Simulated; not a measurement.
**Response to strain in WSi2**

The parent structure is WSi$_{2}$ (space group I4/mmm, No. 139; relaxed with 0.1 eV smearing).

```
WSi2
1.0
   -1.59264     1.59264     3.88656
    1.59264    -1.59264     3.88656
    1.59264     1.59264    -3.88656
Si W
2 1
Direct
  0.66535   0.66535   0.00000
  0.33465   0.33465   0.00000
  0.00000   0.00000   0.00000
```

Cartesian axes are those of the cell as printed.

Strains are applied to the cell and any free atomic positions relax; under biaxial strain the out-of-plane vector relaxes too.

Level of theory: Kohn–Sham DFT with the LDA functional, run with PAW and 420 eV plane waves, no SOC.

Candidates:
(a) biaxial strain −1.50 %, plane normal [001], relaxed out of plane
(b) biaxial strain +1.00 %, plane normal [001], relaxed out of plane
(c) biaxial strain −0.50 %, plane normal [001], relaxed out of plane

Notes on the quantities. energy relative to the base: free energy F.

Problem. Order them by energy relative to the base, highest first.

Solution. (a) biaxial strain −1.50 %, plane normal [001], relaxed out of plane (+10 meV/atom), (b) biaxial strain +1.00 %, plane normal [001], relaxed out of plane (+4.4 meV/atom), (c) biaxial strain −0.50 %, plane normal [001], relaxed out of plane (+1.1 meV/atom)

No phonon test of stability was made. All final runs are without spin polarisation.
